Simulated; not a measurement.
zinc blende InSb, (111) cell, on its own PBE lattice.

```yaml
crystal:
  lattice:
    - [4.69247, 0.00000, 0.00000]
    - [-2.34624, 4.06380, 0.00000]
    - [0.00000, 0.00000, 11.49032]
  atoms:
    - { symbol: In, position: [0.00000, 0.00000, 0.99998] }
    - { symbol: Sb, position: [0.00000, 0.00000, 0.25002] }
    - { symbol: In, position: [0.33333, 0.66667, 0.33332] }
    - { symbol: Sb, position: [0.33333, 0.66667, 0.58335] }
    - { symbol: In, position: [0.66667, 0.33333, 0.66665] }
    - { symbol: Sb, position: [0.66667, 0.33333, 0.91668] }
```

Levels used, each named beside its values: PBE (plane waves to 420 eV, PAW); r2SCAN (plane waves to 500 eV, PAW); PBE with spin-orbit coupling (plane waves to 420 eV, PAW); HSE06 (plane waves to 420 eV, PAW). Geometries and values that name no level are of the first. Values not marked SOC have no spin–orbit coupling. Its k-point mesh 9×9×3, Fermi–Dirac width 0.01 eV. HSE06 ran on meshes of its own (6×6×2); its edges and gaps are taken over the mesh and over extra points off it, mostly where PBE has its edges.

All levels ran on one geometry.

```json
[
 {"level": "PBE", "mesh": "9×9×3", "gap (eV)": "under 0.05", "valence edge over the mean potential (eV)": "–", "conduction edge (eV)": "–"},
 {"level": "r2SCAN", "mesh": "9×9×3", "gap (eV)": "under 0.05", "valence edge over the mean potential (eV)": "–", "conduction edge (eV)": "–"},
 {"level": "HSE06", "mesh": "6×6×2", "gap (eV)": "under 0.05", "valence edge over the mean potential (eV)": "–", "conduction edge (eV)": "–"},
 {"level": "PBE+SOC", "mesh": "9×9×3", "gap (eV)": "under 0.05", "valence edge over the mean potential (eV)": "–", "conduction edge (eV)": "–"}
]
```
